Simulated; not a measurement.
# How the c axis length of 1T (CdI2-type) GeI2 (model structure) moves with the method

No measured value is used here.

```tsv
level (code)	value (Å)
LDA	___
PBE	7.756
PBEsol	___
PBE-D3(BJ)	6.844
PBE-D4	6.833
rVV10	6.841
HSE06	___
HSE06-D3(BJ)	6.720
PBE0-D4	6.801
```

Problem. Some entries are withheld; supply them.

Solution. 
- LDA, value (Å): 6.649
- PBEsol, value (Å): 6.907
- HSE06, value (Å): 7.506

K meshes differ between the levels. The program's density-functional and Hartree–Fock values are scalar-relativistic unless marked +SOC, with PAW data made under PBE.

A model structure was made by putting elements into a prototype or built by hand; it is no filed structure, need not be a known phase, and can be a saddle point held by its symmetry.
